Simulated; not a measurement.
**Mg2Ge: response to strain**

Start from Mg2Ge in the anti-fluorite structure (space group Fm-3m, No. 225).

```
CELL_PARAMETERS angstrom
      0.00000     3.14325     3.14325
      3.14325     0.00000     3.14325
      3.14325     3.14325     0.00000
ATOMIC_POSITIONS crystal
  Mg 0.25000 0.25000 0.25000
  Mg 0.75000 0.75000 0.75000
  Ge 0.00000 0.00000 0.00000
```

Cartesian axes are those of the cell as printed.

Strains are applied to the cell and any free atomic positions relax; under biaxial strain the out-of-plane vector relaxes too.

Computed with an electronic-structure code, LDA, PAW, cutoff 420 eV, no SOC.

Candidates:
(a) biaxial strain −0.83 %, plane normal [111], relaxed out of plane
(b) biaxial strain −1.67 %, plane normal [111], relaxed out of plane
(c) biaxial strain −1.25 %, plane normal [111], relaxed out of plane

Notes on the quantities. energy relative to the base: free energy F.

Problem. Order them by energy relative to the base, highest first.

Solution. (b) biaxial strain −1.67 %, plane normal [111], relaxed out of plane (+5.0 meV/atom), (c) biaxial strain −1.25 %, plane normal [111], relaxed out of plane (+2.8 meV/atom), (a) biaxial strain −0.83 %, plane normal [111], relaxed out of plane (+1.2 meV/atom)

No phonon test of stability was made. All final runs are without spin polarisation.
